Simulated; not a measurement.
Consider a (001) superlattice of 6 double layers of GaAs and 6 of InP (both in the zinc blende type), in-plane lattice that of InP strained by -2 %; the cell holds Ga6As6In6P6; its two interfaces are unlike, and offsets are their mean.

Computed with PBE (plane waves to 420 eV, PAW). Spin–orbit coupling is left out; PBE gaps are too small against experiment. Its k-point mesh 8×8×1, Fermi–Dirac width 0.01 eV.

Question: Predict its period and gap.

Answer: 
```
Quantity                                                                                Result
-----------------------------------------------------------------------  ---------------------
period                                                                                 35.23 Å
in-plane lattice vector                                                                4.130 Å
strain of bulk GaAs held on this lattice, in plane and along the normal  +1.67 %, then -1.41 %
strain of bulk InP held on this lattice, in plane and along the normal   -1.97 %, then +2.05 %
PBE gap of the superlattice over the mesh and listed points off it                     0.15 eV
```
